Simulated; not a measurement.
A working input for HfN (P1, 2 atoms in the cell) (DFT, PBE, plane waves, default PAW files):

Input:
```yaml
# HfN
crystal:
  lattice:
    - [0.000000, 2.255860, 2.255860]
    - [2.255860, 0.000000, 2.255860]
    - [2.255860, 2.255860, 0.000000]
  atoms:
    - { symbol: Hf, position: [-0.001118, -0.003650, 0.003777] }
    - { symbol: N, position: [0.501118, 0.503650, 0.496223] }
kpoints:
  mp_grid:
    grid: [13, 13, 13]
hamiltonian:
  xc: pbe
  pseudopotentials:
    kind: paw
scf:
  occupations:
    method: cold
    width: 0.136 eV
output:
  forces: true
  eigenvalues: true
  stress: true
```

The run converged in 6 iterations: free energy E − TS (on the zero of these files) -16108.6729 eV; Fermi level (on the code's own zero) 24.06 eV; pressure 6.67 GPa; largest force (vector length) 0.305 eV/Å. Each of these slips is then made, one at a time:

(1)
```diff
-    method: cold
+    type: cold
```

(2)
```diff
+  max_iter: 40
+  convergence:
+    dr2_threshold: 1.0e-22 eV
```

Question: How does each altered input end?

Answer: 
(1) A keyword that the program does not know. The program stopped before any SCF iteration.
```
Error: YAML parse error: error: line 19 column 5: unknown field `type`, expected one of method, width, conduction_electrons, values, excite
  --> <input>:19:5
   |
17 | scf:
18 |   occupations:
19 |     type: cold
   |     ^ unknown field `type`, expected one of method, width, conduction_electrons, values, excite
20 |     width: 0.136 eV
21 | outpu [...]
```

(2) A threshold far tighter than needed, beside a limit on iterations. The run converged in 19 iterations, and against the sound input the free energy stays essentially unchanged (within 1 meV/atom), the pressure stays at 6.67 GPa and the largest force stays at 0.305 eV/Å. It cost iterations: the sound input took 6.

The starting cell comes from a database of computed structures (which also holds hypothetical and non-ambient phases and stackings), without a prior relaxation at this level. Its atoms were displaced at random from the sites of space group no. 225. In the base run, with a pressure of about 7 GPa the cell is away from its equilibrium volume at this level. The program's pressure includes its estimate of the finite-basis (Pulay) stress.

Left out of this page: 2 runs of the series outside the window shown, repeating another row's setting, or not comparable; 2 runs of the series held back from this collection.
